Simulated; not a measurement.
ZnS (P3m1, No. 156, 32 atoms in the cell; start mp-556950; a measured phase of this formula has another space group) was calculated with PBEsol (plane waves, PAW).

Settings: plane-wave cutoff 520 eV, 12×12×1 k mesh (along the axes of the cell as run), Fermi–Dirac smearing 0.01 eV, scalar-relativistic PAW data made under PBE.

Cell (relaxed at this level):

```xyz
32
Lattice="3.7860 0.0000 0.0000 -1.8930 3.2788 0.0000 0.0000 0.0000 49.5238" Properties=species:S:1:pos:R:3 pbc="T T T"
Zn     0.0000     2.1859    30.9525
Zn     1.8930     1.0929     6.1909
Zn     0.0000     0.0000    21.6648
Zn     0.0000     2.1859     3.0987
Zn     1.8930     1.0929    24.7622
Zn     0.0000     2.1859    12.3771
Zn     1.8930     1.0929    15.4744
Zn     0.0000     0.0000    40.2405
Zn     1.8930     1.0929    34.0499
Zn     0.0000     0.0000     9.2841
Zn     0.0000     2.1859    18.5728
Zn     0.0000     2.1859    46.4266
Zn     0.0000     0.0000    27.8605
Zn     1.8930     1.0929    43.3337
Zn     0.0000     2.1859    37.1482
Zn     0.0000     0.0000     0.0003
S      0.0000     0.0000    11.6035
S      0.0000     2.1859    14.6962
S      1.8930     1.0929    17.7980
S      1.8930     1.0929    27.0857
S      0.0000     2.1859     5.4171
S      1.8930     1.0929    36.3734
S      0.0000     2.1859    48.7458
S      1.8930     1.0929    45.6530
S      0.0000     0.0000    42.5598
S      0.0000     2.1859    33.2716
S      0.0000     0.0000    23.9839
S      0.0000     2.1859    39.4667
S      0.0000     0.0000    30.1790
S      0.0000     0.0000     2.3238
S      1.8930     1.0929     8.5103
S      0.0000     2.1859    20.8913
```

### Question
Give the computed band gap.

### Answer

* **band gap**: 2.10 eV (direct)

Computed values are for the static lattice.

A start named mp-… is a Materials Project structure, which need not be a measured phase.

The program is a first-principles code.
